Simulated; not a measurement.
## SrO: carrier doping

Consider SrO in the rock salt structure (space group Fm-3m, No. 225; a = 5.122 Å).

Carriers are added at fixed cell with a uniform background; the Fermi–Dirac width is that of 300 K.

Method: PBEsol/PAW, scalar-relativistic without spin-orbit coupling.

Notes on the quantities. Fermi level from band edge: Fermi level relative to the doped band's edge (positive inside the band; to 0.05 eV).

```tsv
electron density (10^21 cm⁻³)	Fermi level from band edge (eV)
0.7	0.25
2	?
3	0.60
5	0.85
```

Task: Fit E_F = C n^s, fitted as a line in log–log form (a parabolic band gives s = 2/3) to the rows shown and predict the withheld row.

Result: Least squares on the printed values gives C = 0.31 eV, s = 0.62 (largest residual 0.01 eV); this predicts 0.48 eV, and the run gives 0.45 eV, in agreement.

Carriers are added with a uniform compensating background; total energy and stress of such cells depend on the potential's zero and are not compared; many-body gap narrowing is missing at this level. No phonon test of stability was made.
